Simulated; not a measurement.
**How the equilibrium lattice constant a of ZrSiS (P4/nmm, No. 129, 6 atoms in the cell; start mp-3938) moves with the method**

No measured value is used here.

```csv
level (code),value (Å)
LDA,3.498
PBE,___
PBEsol,3.519
```

### Question
What belongs in the gaps?

### Answer

- PBE, value (Å): 3.554

LDA, PBE, PBEsol: the relaxation could not lower the start's symmetry, so the cell can be a saddle point above a distorted one. The program's density-functional and Hartree–Fock values are scalar-relativistic unless marked +SOC, with PAW data made under PBE.

A start named mp-… is a Materials Project structure, which need not be a measured phase.
